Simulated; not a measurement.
A run: As with a change (Pd on a As site); PBE-D3(BJ), no SOC, earlier PAW set.

Input:

Input:
```yaml
crystal:
  lattice:
    - [5.6760652155, 1.09235926, 3.368835588]
    - [-5.6760652155, 1.09235926, 3.368835588]
    - [-1.8920217385, -5.4617963002, 3.368835588]
  atoms:
    - { symbol: Pd, position: [0.3073832776, 0.7684085248, 0.6124650383] }
    - { symbol: As, position: [0.301226577, 0.2733797364, 0.1107713709] }
    - { symbol: As, position: [0.6332908757, 0.4372000874, 0.6104132587] }
    - { symbol: As, position: [0.6434070104, 0.9417002538, 0.1104871543] }
    - { symbol: As, position: [0.9739607538, 0.0991807836, 0.6145803832] }
    - { symbol: As, position: [0.9747197105, 0.596158935, 0.1167730799] }
    - { symbol: As, position: [0.0244087262, 0.4022272319, 0.8826295458] }
    - { symbol: As, position: [0.0207059048, 0.8922076684, 0.3892792641] }
    - { symbol: As, position: [0.3562602914, 0.0645532882, 0.8854871804] }
    - { symbol: As, position: [0.3576600318, 0.5639827345, 0.3868736291] }
    - { symbol: As, position: [0.6916803575, 0.7342083698, 0.8807199679] }
    - { symbol: As, position: [0.6926609398, 0.2286412909, 0.3869770438] }
basis: { ecutwfc: 420, ecutrho_ratio: 4, xc_grid: 2, fft_grid_basis: typed }
kpoints: { mp_grid: { grid: [4, 4, 4] } }
hamiltonian:
  xc: pbe
  dispersion: d3bj
  pseudopotentials: { paw: { folder: ./paw }, kind: paw }
scf: { occupations: { method: fermi_dirac, width: 0.05 }, convergence: { dr2_threshold: 0.0000000012 } }
relax: { f_tol: 0.02, max_steps: 45 }
output: { forces: true, stress: true }
checkpoint: { write: state.ck, write_every: 1000 }
```

Output (explanatory and most iteration lines left out):

```
Relaxation: its limit of steps is 45 (relax.max_steps)
Pseudopotential: Pd, paw, valence charge 18
Pseudopotential: As, paw, valence charge 15
Crystal: 12 atoms, lattice volume = 250.654 Å³
Basis set: ecut = 420 eV, 4885 PW (Γ), exchange–correlation on 90×90×90 points (8 copies of the dense FFT grid, shifted against one another)
Bands: 110, of which v1, the nominal top of the filled ones, is band 92 counted from 1 (91 counted from 0)
Symmetry: 1 space group operations
Space group: P1 (ITA 1), of the structure as read, at distance tolerance 6.3e-5 Å
k-points: 36 of 64 (time reversal used)
Functional: x = pbe(κ = 0.804, μ = 0.2195149727645171), c = pbe(β = 0.06672455060314922)
SCF iter   1: F=—  HF=-60399.844711 eV  |F-HF|=—  |Δ(HF+E_count)|=         —  Δρ=1.11e-1  dr2=6.13e1  ethr=3.10e-3  ⟨swp⟩=5.8  Hψ=13134  notcnv=0
SCF iter   2: F=—  HF=-60397.145789 eV  |F-HF|=—  |Δ(HF+E_count)|=    2.70e0  Δρ=5.92e-2  dr2=1.90e1  ethr=3.10e-3  ⟨swp⟩=2.0  Hψ=5213  notcnv=0  defer=226
SCF 1 converged in 14 iterations: F = -60395.492765 eV  dr2 = 4.57e-10
relax step   1: F+E_penalty+E_count = -60395.49276533 eV  Δ(F+E_penalty+E_count) = +0.000e0 eV  max|allowed force component| = 5.432e-1 eV/Å  Δτ_max = 0.0000 Å  (14 SCF iters, accepted)
Crystal: 12 atoms, lattice volume = 250.654 Å³
SCF iter   1: F=—  HF=-60395.765722 eV  |F-HF|=—  |Δ(HF+E_count)|=         —  Δρ=1.25e-2  dr2=2.61e-1  ethr=1.44e-4  ⟨swp⟩=1.2  Hψ=14344  notcnv=0  defer=281
SCF iter   2: F=—  HF=-60395.732412 eV  |F-HF|=—  |Δ(HF+E_count)|=   3.33e-2  Δρ=6.59e-3  dr2=6.59e-2  ethr=1.43e-4  ⟨swp⟩=2.0  Hψ=4604  notcnv=0  defer=281
SCF 2 converged in 12 iterations: F = -60395.723353 eV  dr2 = 1.84e-10
relax step   2: F+E_penalty+E_count = -60395.72335329 eV  Δ(F+E_penalty+E_count) = -2.306e-1 eV  max|allowed force component| = 2.322e-1 eV/Å  Δτ_max = 0.1950 Å  (12 SCF iters, accepted)
Crystal: 12 atoms, lattice volume = 250.654 Å³
SCF iter   1: F=—  HF=-60395.752429 eV  |F-HF|=—  |Δ(HF+E_count)|=         —  Δρ=1.92e-3  dr2=8.89e-3  ethr=7.22e-5  ⟨swp⟩=5.1  Hψ=7582  notcnv=0  defer=299
SCF iter   2: F=—  HF=-60395.751898 eV  |F-HF|=—  |Δ(HF+E_count)|=   5.31e-4  Δρ=1.05e-3  dr2=2.71e-3  ethr=4.86e-6  ⟨swp⟩=1.0  Hψ=4572  notcnv=0  defer=299
SCF 3 converged in 10 iterations: F = -60395.751679 eV  dr2 = 5.18e-10
relax step   3: F+E_penalty+E_count = -60395.75167913 eV  Δ(F+E_penalty+E_count) = -2.833e-2 eV  max|allowed force component| = 8.725e-2 eV/Å  Δτ_max = 0.0392 Å  (10 SCF iters, accepted)
Crystal: 12 atoms, lattice volume = 250.654 Å³
SCF iter   1: F=—  HF=-60395.758758 eV  |F-HF|=—  |Δ(HF+E_count)|=         —  Δρ=2.87e-3  dr2=1.64e-2  ethr=1.00e-4  ⟨swp⟩=5.5  Hψ=8002  notcnv=0  defer=311
SCF iter   2: F=—  HF=-60395.757662 eV  |F-HF|=—  |Δ(HF+E_count)|=   1.10e-3  Δρ=1.74e-3  dr2=7.04e-3  ethr=8.95e-6  ⟨swp⟩=1.0  Hψ=4572  notcnv=0  defer=311
SCF 4 converged in 10 iterations: F = -60395.756948 eV  dr2 = 5.96e-10
relax step   4: F+E_penalty+E_count = -60395.75694830 eV  Δ(F+E_penalty+E_count) = -5.269e-3 eV  max|allowed force component| = 7.807e-2 eV/Å  Δτ_max = 0.0981 Å  (10 SCF iters, accepted)
Crystal: 12 atoms, lattice volume = 250.654 Å³
SCF iter   1: F=—  HF=-60395.760286 eV  |F-HF|=—  |Δ(HF+E_count)|=         —  Δρ=1.04e-3  dr2=2.04e-3  ethr=9.48e-6  ⟨swp⟩=3.4  Hψ=6872  notcnv=0  defer=313
SCF iter   2: F=—  HF=-60395.760101 eV  |F-HF|=—  |Δ(HF+E_count)|=   1.85e-4  Δρ=6.14e-4  dr2=8.14e-4  ethr=1.12e-6  ⟨swp⟩=1.1  Hψ=4576  notcnv=0  defer=313
SCF 5 converged in 9 iterations: F = -60395.759974 eV  dr2 = 6.65e-10
relax step   5: F+E_penalty+E_count = -60395.75997381 eV  Δ(F+E_penalty+E_count) = -3.026e-3 eV  max|allowed force component| = 1.869e-2 eV/Å  Δτ_max = 0.0268 Å  (9 SCF iters, accepted)
SCF converged after 9 iterations
[...]
Entropy (-TS):   -0.027867 eV (-2.322 meV/atom)
Fermi energy:    10.515633 eV
  E_disp       = -5.232816  (pairwise vdW)
--- Forces (eV/Å), atoms counted from 1 ---
  atom   1  Pd    -0.00522730    -0.00393716    -0.00074745
  atom   2  As     0.00667426     0.00607416    -0.00031279
  atom   3  As     0.00205240     0.00160115     0.00856586
  atom   4  As    -0.00202008     0.00055159    -0.00354879
  atom   5  As    -0.00700587    -0.01030404     0.00051070
  atom   6  As    -0.01869314    -0.00799131    -0.00772025
  atom   7  As    -0.00466755     0.01402986     0.00318466
  atom   8  As     0.00659303    -0.00581252    -0.01065768
  atom   9  As     0.00595519    -0.00994340     0.00422656
  atom  10  As     0.00199718     0.01181777    -0.00287122
  atom  11  As     0.01179697    -0.00362661     0.00813416
  atom  12  As     0.00254290     0.00754057     0.00123288
--- Stress (GPa, compression-positive) ---
       -3.819754       0.047841       0.096805
        0.047841      -3.560973       0.338571
        0.096805       0.338571      -2.469369
  P = ⅓ Tr σ = -3.2834 GPa (-32.834 kbar)
--- Relaxed structure (5 steps of the walk, 5 accepted, 0 SCFs on fresh bases) ---
  atoms:
    - { symbol: Pd, position: [0.3308706347094966, 0.7923946336745358, 0.6257811950385944] }
    - { symbol: As, position: [0.29302207820803133, 0.2721631995495205, 0.12154380192251567] }
    - { symbol: As, position: [0.633952461198149, 0.4304818559450078, 0.6112453244936459] }
    - { symbol: As, position: [0.6515658734989429, 0.9387857193787225, 0.11203938371441166] }
    - { symbol: As, position: [0.9757763977952099, 0.10482638079408568, 0.6100023782947364] }
    - { symbol: As, position: [0.9550161478359093, 0.5875785805355025, 0.1126204256089973] }
    - { symbol: As, position: [0.03265927465721097, 0.4143206599159214, 0.8741505777396799] }
    - { symbol: As, position: [0.03490035123638402, 0.8947632587688222, 0.3937860722988066] }
    - { symbol: As, position: [0.3586447959145994, 0.04918677983115294, 0.8735187631039937] }
    - { symbol: As, position: [0.3589136625507501, 0.5736153437530297, 0.38647298393424057] }
    - { symbol: As, position: [0.6798052929633459, 0.737644632407175, 0.8694903929059143] }
    - { symbol: As, position: [0.6722374859319707, 0.20608786014652308, 0.39680561734446335] }
```

The cell is small, so the values are those of an ordered compound at a high defect concentration; dilute-limit values will differ. A case with no gap was solved on a k-mesh chosen for an insulator, which is coarse for it. The final runs are not spin-polarised. The cell was made from As in the A7 type structure (space group R-3m, No. 166; layered) by this change: Pd on a As site. The defect cell is not spin-polarised.
